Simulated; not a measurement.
Starting geometry of a relaxation of a model of amorphous Si24O50 on wurtzite AlN (0001), as a machine-learned potential (CHGNet) left it. It is a model cell: composition and starting density were chosen by hand.

```
CELL_PARAMETERS angstrom
      9.39076     0.00000     0.00000
      0.00000    10.84352     0.00000
      0.00000     0.00000    26.49452
ATOMIC_POSITIONS crystal
  Al 0.00713 0.16814 0.03515
  Al 0.16700 0.42457 0.04329
  Al 0.00693 0.68462 0.04222
  Al 0.17299 0.92100 0.03228
  Al 0.33598 0.17562 0.03194
  Al 0.50384 0.42474 0.03446
  Al 0.33958 0.67134 0.03227
  Al 0.50170 0.92657 0.02170
  Al 0.66269 0.18477 0.00462
  Al 0.84108 0.41571 0.03756
  Al 0.67751 0.66303 0.02904
  Al 0.84195 0.91966 0.03521
  Al 0.17102 0.08752 0.13062
  Al 0.00175 0.33322 0.12655
  Al 0.17266 0.58837 0.13290
  Al 0.00484 0.84182 0.12828
  Al 0.50591 0.08756 0.11093
  Al 0.33692 0.33519 0.13163
  Al 0.50476 0.58761 0.12464
  Al 0.33940 0.83732 0.12198
  Al 0.83647 0.08396 0.13121
  Al 0.66796 0.33777 0.12362
  Al 0.83745 0.58744 0.13168
  Al 0.66875 0.83462 0.12670
  Al 0.00242 0.16771 0.22411
  Al 0.16687 0.41615 0.22406
  Al 0.00226 0.66908 0.22453
  Al 0.17165 0.91698 0.22172
  Al 0.33817 0.16577 0.22269
  Al 0.50248 0.42054 0.22249
  Al 0.33823 0.67001 0.22233
  Al 0.50000 0.91909 0.21942
  Al 0.66381 0.16833 0.20992
  Al 0.83420 0.41658 0.22245
  Al 0.66650 0.66782 0.22322
  Al 0.83461 0.91554 0.22329
  Al 0.16895 0.08176 0.31753
  Al 0.99898 0.33297 0.31832
  Al 0.16859 0.58242 0.31778
  Al 0.00199 0.83290 0.31733
  Al 0.50190 0.08150 0.31432
  Al 0.33368 0.33137 0.31766
  Al 0.49949 0.58194 0.31874
  Al 0.33536 0.83295 0.31722
  Al 0.82944 0.08362 0.31349
  Al 0.66478 0.32942 0.31467
  Al 0.83177 0.58145 0.31794
  Al 0.66379 0.83145 0.31726
  Al 0.99972 0.16071 0.40941
  Al 0.16523 0.41257 0.41273
  Al 0.99732 0.66151 0.41103
  Al 0.16932 0.91227 0.41279
  Al 0.33544 0.16291 0.41345
  Al 0.49723 0.41269 0.41295
  Al 0.33259 0.66598 0.41365
  Al 0.49726 0.91519 0.41387
  Al 0.66271 0.15962 0.40872
  Al 0.82528 0.41051 0.41236
  Al 0.66342 0.66309 0.41446
  Al 0.83164 0.91182 0.40814
  Al 0.16962 0.07596 0.50535
  Al 0.98957 0.32434 0.50275
  Al 0.16068 0.57959 0.50304
  Al 0.99843 0.82674 0.50231
  Al 0.49223 0.07755 0.51547
  Al 0.32714 0.33155 0.51020
  Al 0.49256 0.57729 0.50886
  Al 0.33275 0.83714 0.51505
  Al 0.83048 0.07343 0.49765
  Al 0.64963 0.30914 0.50507
  Al 0.82862 0.57156 0.50730
  Al 0.66360 0.83108 0.50551
  N  0.17740 0.08758 0.99942
  N  0.00945 0.33294 0.03006
  N  0.15851 0.58950 0.01441
  N  0.00631 0.84154 0.02208
  N  0.51034 0.10070 0.03261
  N  0.32525 0.34703 0.00970
  N  0.50637 0.58781 0.01810
  N  0.33548 0.83654 0.02254
  N  0.84488 0.08483 0.01109
  N  0.67018 0.34104 0.02793
  N  0.87423 0.57448 0.00604
  N  0.68757 0.82852 0.00760
  N  0.00337 0.16224 0.10759
  N  0.17250 0.42290 0.11311
  N  0.00516 0.67067 0.11211
  N  0.17040 0.92639 0.10716
  N  0.32478 0.17578 0.10438
  N  0.49458 0.41990 0.10755
  N  0.33308 0.66660 0.10687
  N  0.50872 0.91428 0.10289
  N  0.67157 0.16972 0.12684
  N  0.83852 0.42554 0.11053
  N  0.67850 0.66805 0.10350
  N  0.83432 0.91989 0.10761
  N  0.16844 0.08513 0.20252
  N  0.00173 0.33321 0.20122
  N  0.16919 0.58461 0.20478
  N  0.00293 0.83438 0.20175
  N  0.49346 0.08114 0.19876
  N  0.33453 0.33466 0.20349
  N  0.50234 0.58664 0.19935
  N  0.33471 0.83317 0.19803
  N  0.84147 0.08041 0.20377
  N  0.66708 0.34273 0.20096
  N  0.83585 0.58661 0.20368
  N  0.66912 0.83274 0.20007
  N  0.00193 0.16649 0.29678
  N  0.16615 0.41547 0.29681
  N  0.00019 0.66530 0.29723
  N  0.16841 0.91551 0.29492
  N  0.33324 0.16595 0.29550
  N  0.49811 0.41745 0.29565
  N  0.33465 0.66619 0.29558
  N  0.50013 0.91401 0.29322
  N  0.66497 0.16578 0.29085
  N  0.83356 0.41567 0.29578
  N  0.66551 0.66474 0.29597
  N  0.83283 0.91287 0.29600
  N  0.16873 0.07910 0.39013
  N  0.99638 0.33037 0.39103
  N  0.16657 0.57960 0.39059
  N  0.00211 0.82908 0.38963
  N  0.49654 0.07824 0.38743
  N  0.33113 0.32948 0.39049
  N  0.49820 0.57995 0.39129
  N  0.33377 0.83048 0.38943
  N  0.83249 0.07923 0.38656
  N  0.66121 0.32837 0.38822
  N  0.82861 0.57858 0.39080
  N  0.66231 0.82840 0.38993
  N  0.00040 0.15587 0.48173
  N  0.15862 0.41125 0.48549
  N  0.99356 0.65856 0.48291
  N  0.16700 0.91191 0.48485
  N  0.33064 0.16485 0.48631
  N  0.49542 0.40992 0.48554
  N  0.32840 0.66382 0.48468
  N  0.49740 0.91300 0.48555
  N  0.66513 0.15017 0.47909
  N  0.81726 0.40330 0.48485
  N  0.66267 0.66001 0.48791
  N  0.83193 0.90868 0.47910
  Si 0.34851 0.62845 0.71298
  Si 0.27921 0.03770 0.61832
  Si 0.16347 0.11186 0.93259
  Si 0.83822 0.91335 0.59072
  Si 0.31315 0.64466 0.59615
  Si 0.95009 0.43468 0.70337
  Si 0.66970 0.30204 0.69798
  Si 0.36424 0.51930 0.86230
  Si 0.63263 0.69174 0.75141
  Si 0.54248 0.77309 0.85197
  Si 0.83961 0.08982 0.94430
  Si 0.99832 0.56896 0.60949
  Si 0.66283 0.87493 0.94448
  Si 0.89256 0.78425 0.68180
  Si 0.26359 0.37038 0.94831
  Si 0.50483 0.44036 0.76826
  Si 0.05750 0.67594 0.76062
  Si 0.02893 0.55569 0.96734
  Si 0.98768 0.16283 0.59346
  Si 0.13698 0.95540 0.72934
  Si 0.45574 0.25603 0.60765
  Si 0.26515 0.91796 0.84561
  Si 0.94216 0.17597 0.71018
  Si 0.09750 0.67066 0.86604
  O  0.64407 0.77639 0.80143
  O  0.02826 0.45612 0.64935
  O  0.99342 0.69446 0.81648
  O  0.37682 0.45937 0.91815
  O  0.01281 0.05828 0.73895
  O  0.62971 0.54723 0.76922
  O  0.01125 0.64872 0.91796
  O  0.70784 0.18354 0.93786
  O  0.85656 0.06696 0.57340
  O  0.55939 0.20120 0.56180
  O  0.64264 0.76774 0.90140
  O  0.29669 0.78283 0.57693
  O  0.22359 0.02357 0.88621
  O  0.76803 0.17735 0.70672
  O  0.68660 0.86691 0.57088
  O  0.48617 0.71878 0.71965
  O  0.80559 0.94955 0.92428
  O  0.21428 0.96547 0.67253
  O  0.97523 0.84560 0.56782
  O  0.37323 0.99670 0.56896
  O  0.25460 0.23709 0.92061
  O  0.42678 0.41916 0.82203
  O  0.33781 0.33597 0.57744
  O  0.45186 0.64560 0.85375
  O  0.76541 0.72562 0.71419
  O  0.86511 0.55808 0.57258
  O  0.97398 0.29398 0.56809
  O  0.21852 0.94142 0.78369
  O  0.10127 0.43038 0.94232
  O  0.57029 0.31166 0.64824
  O  0.51840 0.95171 0.95215
  O  0.84951 0.91050 0.65340
  O  0.02349 0.81766 0.72685
  O  0.00388 0.30787 0.73151
  O  0.19678 0.55210 0.85074
  O  0.99405 0.13160 0.92107
  O  0.36629 0.15371 0.64219
  O  0.28818 0.63392 0.65664
  O  0.00005 0.16404 0.65315
  O  0.18913 0.79589 0.86799
  O  0.97670 0.68879 0.64700
  O  0.15202 0.57862 0.57534
  O  0.57311 0.31170 0.74899
  O  0.22732 0.67746 0.75298
  O  0.38560 0.48642 0.72708
  O  0.13763 0.08539 0.57965
  O  0.98304 0.55432 0.73858
  O  0.43550 0.89126 0.84439
  O  0.45268 0.57662 0.57460
  O  0.77966 0.41979 0.69381
```

Level of theory: PBE, scalar-relativistic without spin-orbit coupling (plane waves to 420 eV, PAW). Sampling: a 2×1×1 Γ-centred mesh; Fermi-Dirac width 0.05 eV; no spin polarisation. The cell may change along c alone.

Bonds are counted up to Al-Al 2.66 Å, Al-N 2.22 Å, Al-Si 2.55 Å, Al-O 2.24 Å, N-N 1.70 Å, N-Si 2.18 Å, N-O 1.64 Å, Si-Si 2.60 Å, Si-O 2.00 Å, O-O 1.58 Å. Two cations that share two anions don't count as bonded, nor two that share one unless they lie closer than Al-Al 2.59 Å, Al-Si 2.48 Å, Si-Si 2.38 Å.

**Question.** What does the relaxation do?

**Answer.** The energy falls by 7 meV/atom in 10 steps, and the largest force component goes from 1.23 to 0.018 eV/Å. Self-consistency was reached. The volume changes by -0.1 %, to 2695.8 Å³ (the energy change holds a step of up to some meV/atom where a fresh plane-wave basis is taken at the new cell). Stress components of up to 1.6 GPa stay. Mean coordination at one set of cut-offs (metal atoms count anions alone where O, N, F or Cl are present; crystal and film together): Al 4.04 to 4.01, N 3.92 to 3.89, Si 4.00 to 4.00, O 2.10 to 2.10. A later run seeded with moments kept them and lay lower, so this end isn't the lowest state found.

**Question.** How do the atoms move (Å, apart from the cell's own change and a common shift)?

**Answer.** 
| atom | dx | dy | dz |
|---|---|---|---|
| Al8 | -0.04 | 0.06 | -0.39 |
| O188 | 0.23 | 0.15 | 0.21 |
| N93 | -0.05 | 0.04 | -0.30 |
| O199 | 0.05 | -0.01 | -0.30 |
| Al33 | 0.02 | -0.01 | 0.30 |
| Al17 | -0.06 | 0.01 | -0.24 |
| N92 | -0.11 | 0.04 | 0.20 |
| O205 | -0.02 | 0.17 | 0.12 |
| O215 | 0.18 | -0.02 | 0.02 |
| O178 | 0.03 | 0.18 | 0.05 |
| Al68 | -0.03 | -0.11 | -0.13 |
| Si146 | 0.09 | 0.11 | 0.08 |
| Si157 | 0.08 | -0.02 | -0.15 |
| O212 | 0.16 | 0.03 | 0.02 |
| O193 | 0.14 | -0.04 | 0.07 |
| O184 | 0.13 | 0.01 | -0.08 |
| Al20 | -0.09 | -0.01 | 0.13 |
| N77 | -0.05 | -0.04 | -0.14 |
| Si161 | 0.15 | 0.01 | -0.01 |
| O206 | 0.02 | 0.15 | -0.01 |
| O186 | 0.08 | 0.09 | 0.08 |
| O179 | 0.09 | -0.06 | -0.09 |
| O198 | 0.03 | 0.13 | 0.04 |
| O185 | 0.06 | 0.02 | -0.12 |
| O171 | 0.09 | 0.08 | -0.04 |
| O213 | 0.09 | 0.04 | -0.09 |
| N101 | 0.06 | 0.01 | 0.11 |
| Si165 | 0.00 | 0.12 | 0.06 |
| N82 | -0.03 | 0.00 | -0.12 |
| Al22 | -0.04 | 0.03 | 0.11 |
| Si145 | 0.10 | 0.05 | -0.05 |
| N84 | -0.05 | 0.06 | -0.10 |
| O201 | 0.11 | -0.02 | -0.03 |
| O180 | 0.01 | 0.10 | -0.05 |
| Si149 | 0.02 | 0.11 | -0.02 |
| O218 | 0.09 | 0.05 | 0.03 |
| N117 | 0.00 | -0.02 | 0.11 |
| O208 | 0.06 | 0.00 | 0.09 |
| O194 | 0.08 | -0.07 | 0.01 |
| Si150 | 0.10 | 0.00 | 0.02 |
| N74 | -0.05 | 0.02 | -0.08 |
| Al45 | 0.01 | -0.04 | 0.09 |
| Si151 | 0.07 | 0.07 | 0.01 |
| O170 | 0.09 | -0.02 | 0.01 |
| Al9 | 0.00 | -0.04 | -0.08 |
| Al65 | 0.00 | -0.01 | 0.09 |
| Al5 | -0.06 | 0.03 | -0.06 |
| N141 | -0.02 | -0.03 | 0.08 |
| O211 | 0.08 | 0.04 | 0.02 |
| O191 | -0.03 | 0.07 | 0.05 |
| O214 | 0.08 | -0.03 | 0.01 |
| O207 | 0.05 | -0.07 | 0.02 |
| O217 | 0.02 | 0.08 | 0.02 |
| Al41 | -0.04 | -0.03 | 0.07 |
| N105 | -0.07 | 0.03 | -0.04 |
| Al46 | -0.02 | 0.00 | 0.08 |
| Si155 | 0.01 | 0.02 | -0.08 |
| Si153 | 0.08 | 0.00 | -0.01 |
| Al11 | -0.01 | 0.04 | -0.07 |
| Si163 | 0.06 | -0.06 | 0.01 |
| O204 | 0.01 | 0.04 | -0.07 |
| O176 | 0.00 | 0.01 | -0.08 |
| Si158 | 0.08 | -0.02 | 0.00 |
| N81 | -0.03 | 0.00 | -0.07 |
| O190 | -0.03 | 0.01 | -0.06 |
| N104 | -0.04 | -0.01 | 0.06 |
| Si156 | 0.07 | -0.03 | 0.00 |
| N106 | -0.02 | -0.07 | 0.01 |
| O195 | 0.01 | -0.04 | 0.05 |
| O210 | 0.05 | 0.05 | 0.00 |
| N96 | -0.05 | 0.02 | -0.04 |
| N129 | -0.01 | -0.02 | 0.06 |
| Al57 | -0.01 | -0.03 | 0.06 |
| N95 | -0.05 | 0.02 | -0.04 |
| O187 | 0.02 | -0.05 | 0.03 |
| Al28 | -0.05 | 0.00 | 0.04 |
| Al31 | -0.04 | -0.03 | 0.04 |
| Al1 | -0.05 | -0.01 | -0.03 |
| O183 | 0.01 | -0.03 | 0.06 |
| N89 | -0.03 | 0.00 | -0.06 |
| O169 | 0.03 | 0.04 | -0.04 |
| Al16 | -0.06 | 0.00 | 0.02 |
| Si154 | 0.03 | -0.01 | -0.05 |
| Al55 | -0.02 | -0.05 | -0.03 |
| N86 | -0.04 | 0.00 | -0.04 |
| N94 | -0.05 | -0.01 | -0.03 |
| N80 | 0.03 | 0.05 | -0.02 |
| N130 | -0.01 | -0.03 | 0.05 |
| O177 | 0.04 | -0.04 | 0.01 |
| Al32 | -0.01 | -0.04 | 0.04 |
| Al12 | -0.04 | 0.02 | -0.04 |
| N140 | -0.02 | -0.03 | 0.05 |
| O202 | 0.05 | -0.02 | 0.00 |
| N79 | -0.02 | 0.03 | -0.05 |
| O182 | 0.04 | 0.04 | -0.02 |
| N125 | -0.01 | -0.02 | 0.05 |
| O175 | -0.04 | 0.01 | -0.04 |
| N139 | -0.01 | -0.05 | -0.02 |
| O209 | 0.03 | -0.05 | 0.01 |
| O174 | 0.04 | 0.02 | 0.04 |
| N85 | -0.04 | 0.03 | -0.03 |
| Al62 | 0.00 | -0.03 | 0.05 |
| N83 | -0.04 | 0.03 | 0.00 |
| Al2 | -0.04 | 0.01 | -0.04 |
| Al72 | -0.01 | -0.02 | 0.05 |
| N144 | -0.01 | -0.02 | 0.05 |
| Al60 | -0.02 | -0.03 | 0.04 |
| Al14 | -0.03 | 0.01 | 0.04 |
| O200 | 0.04 | -0.03 | 0.02 |
| Si152 | 0.00 | 0.01 | -0.05 |
| Al70 | -0.01 | -0.01 | 0.05 |
| Al21 | -0.04 | 0.01 | -0.03 |
| N107 | -0.04 | -0.02 | -0.02 |
| Al23 | -0.05 | 0.01 | -0.01 |
| Si160 | 0.03 | 0.03 | -0.03 |
| Al6 | -0.04 | 0.02 | -0.02 |
| N88 | -0.05 | -0.01 | -0.02 |
| N137 | 0.01 | -0.03 | 0.04 |
| O172 | 0.00 | 0.01 | -0.05 |
| Al19 | -0.04 | 0.01 | 0.03 |
| Si159 | 0.00 | 0.01 | -0.05 |
| N87 | -0.05 | 0.01 | 0.01 |
| Al30 | -0.04 | -0.02 | 0.02 |
| Al66 | 0.00 | -0.02 | 0.04 |
| Al10 | -0.04 | 0.02 | -0.01 |
| N73 | -0.05 | 0.00 | 0.00 |
| N142 | 0.00 | -0.02 | 0.04 |
| Si162 | -0.02 | 0.02 | -0.04 |
| Si164 | 0.02 | 0.02 | 0.03 |
| Si148 | 0.02 | -0.04 | 0.02 |
| N91 | -0.04 | 0.02 | -0.02 |
| Al39 | -0.03 | -0.03 | 0.01 |
| N102 | -0.02 | -0.02 | -0.04 |
| O173 | 0.00 | 0.00 | 0.05 |
| Al15 | -0.05 | -0.01 | 0.00 |
| N134 | 0.00 | -0.03 | 0.03 |
| O192 | 0.02 | 0.00 | -0.04 |
| O216 | 0.03 | -0.02 | -0.03 |
| Al18 | -0.03 | 0.00 | -0.03 |
| N78 | -0.02 | 0.03 | -0.03 |
| N123 | -0.03 | -0.04 | 0.00 |
| Al56 | -0.01 | -0.03 | 0.03 |
| Al3 | -0.03 | -0.02 | 0.02 |
| N100 | -0.04 | 0.01 | -0.01 |
| Al44 | -0.03 | -0.03 | 0.02 |
| Al29 | -0.04 | 0.01 | 0.01 |
| Al40 | -0.03 | -0.03 | 0.01 |
| N133 | 0.00 | -0.02 | 0.04 |
| Al4 | -0.03 | 0.02 | 0.01 |
| N99 | -0.03 | -0.01 | -0.02 |
| Al53 | -0.02 | -0.02 | 0.03 |
| Si166 | 0.03 | -0.01 | 0.02 |
| N75 | -0.03 | 0.02 | -0.02 |
| Al50 | -0.02 | -0.03 | 0.01 |
| N115 | -0.02 | -0.03 | 0.02 |
| Al58 | -0.01 | -0.02 | 0.03 |
| Al13 | -0.03 | 0.00 | -0.02 |
| Al63 | -0.01 | -0.04 | -0.01 |
| O196 | 0.00 | -0.01 | 0.04 |
| Al27 | -0.04 | -0.01 | -0.01 |
| Al54 | -0.01 | -0.02 | 0.03 |
| N109 | -0.02 | -0.03 | -0.01 |
| O197 | 0.00 | 0.02 | -0.03 |
| Al49 | 0.00 | -0.02 | 0.03 |
| Al52 | -0.03 | -0.02 | -0.02 |
| N111 | -0.03 | -0.02 | -0.02 |
| Si168 | 0.01 | 0.03 | -0.01 |
| N128 | -0.02 | -0.03 | 0.02 |
| Al35 | -0.02 | -0.02 | 0.02 |
| Al34 | -0.02 | 0.00 | 0.03 |
| N112 | -0.03 | -0.02 | 0.02 |
| N116 | -0.02 | -0.01 | 0.03 |
| Al48 | -0.01 | -0.02 | 0.02 |
| Al69 | 0.01 | -0.02 | 0.03 |
| N110 | -0.02 | -0.03 | -0.01 |
| Al36 | -0.03 | 0.00 | 0.01 |
| N118 | -0.02 | -0.02 | 0.01 |
| N124 | -0.03 | -0.02 | 0.00 |
| N76 | -0.02 | -0.01 | -0.03 |
| Al42 | -0.02 | -0.02 | 0.02 |
| Al38 | -0.02 | -0.03 | 0.01 |
| Al24 | -0.02 | 0.00 | 0.02 |
| Si167 | 0.03 | -0.01 | 0.00 |
| N143 | 0.00 | -0.02 | 0.03 |
| N136 | -0.01 | -0.03 | -0.01 |
| N138 | -0.01 | -0.01 | 0.03 |
| N103 | -0.03 | -0.02 | 0.00 |
| N122 | -0.01 | -0.03 | 0.01 |
| N98 | -0.03 | -0.01 | 0.00 |
| Al47 | -0.02 | -0.02 | 0.02 |
| N126 | -0.01 | -0.02 | 0.02 |
| N97 | -0.02 | -0.01 | -0.03 |
| N131 | -0.01 | -0.03 | 0.01 |
| Al7 | -0.03 | 0.01 | 0.01 |
| Al59 | -0.01 | -0.03 | 0.01 |
| N132 | -0.01 | -0.02 | 0.02 |
| N127 | -0.01 | -0.03 | 0.00 |
| N108 | -0.02 | -0.02 | 0.00 |
| Al64 | -0.01 | -0.02 | 0.02 |
| Al61 | -0.01 | -0.03 | -0.01 |
| N114 | -0.01 | -0.03 | 0.01 |
| Al37 | -0.02 | -0.02 | 0.01 |
| Al43 | -0.01 | -0.02 | 0.01 |
| Al71 | 0.01 | -0.01 | 0.02 |
| Al51 | -0.02 | -0.02 | 0.01 |
| N120 | -0.02 | 0.00 | 0.00 |
| N119 | -0.02 | -0.02 | 0.00 |
| Al25 | -0.02 | -0.01 | 0.00 |
| Si147 | -0.01 | 0.01 | -0.02 |
| N90 | 0.00 | 0.00 | -0.02 |
| O181 | 0.02 | 0.00 | 0.01 |
| Al26 | -0.02 | -0.01 | 0.00 |
| N113 | -0.01 | -0.02 | 0.00 |
| O203 | 0.00 | 0.02 | 0.00 |
| N121 | -0.01 | -0.01 | 0.01 |
| Al67 | 0.00 | -0.01 | 0.01 |
| O189 | 0.00 | 0.00 | -0.01 |
| N135 | 0.00 | -0.01 | 0.01 |
